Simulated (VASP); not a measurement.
## MgO: transverse stress against strain

MgO (rock salt, Fm-3m, 9.575 Å³/atom and stress up to 0.24 GPa in the relaxed cell, cube axes along x, y and z) under an equal strain ε along x and y, with z held. PBE in VASP (plane waves, PAW), 600 eV, 12×12×12 Γ-centred mesh, Gaussian smearing 0.05 eV; ions are relaxed, or left where forces stay under 0.02 eV/Å, within the symmetry of each cell. Stress is positive for a compressed cell.

Here s stands for strain and y for stress zz.

```csv
strain (%),stress zz (GPa)
-3.00,?
-1.50,2.57
-1.00,1.61
-0.50,0.68
0.00,-0.24
0.50,-1.14
1.00,-2.01
1.50,-2.87
```

Fit y of the 7 rows that show it with a straight line. Means: s 0, y -0.200. About the means, the sum of products is -12.690 and the sum of squares of s is 7.0000; the slope is their ratio. Least squares gives y = -0.200 - 1.8129·s. Residuals (row less fit): 0.051, -0.003, -0.026, -0.040, -0.034, 0.003, 0.049; standard error 0.041 (degrees of freedom: 5). The slope gives the elastic constant 2C12 = 181 ± 2 GPa (± standard error of the fit, which holds the terms cut off).

**Question.** Estimate the missing y (s = -3.00); what did the run itself give?

**Answer.** y = -0.200 - 1.8129 × (-3.0) = 5.239 GPa. The calculation gives 5.57 GPa, 0.331 GPa above the prediction (3.9 % of the range of y in the table). The row lies outside the fitted rows, so this is an extrapolation. From the scatter of the fitted rows alone, a prediction at this place has a standard error of 0.064 GPa, so the miss is 5.2 times that.

A polynomial of degree 2 through the 12 other runs of the series gives 5.56 there, so most of the miss is curvature that the fit leaves out. Rows are the converged runs of the series near zero and its far end, less any whose ions stayed unrelaxed beside relaxed ones; series whose fitted rows scatter by over a few per cent of the range, as at a crossing or softening among them, aren't shown in this form. Most that stay on the fit to the last digits aren't either.
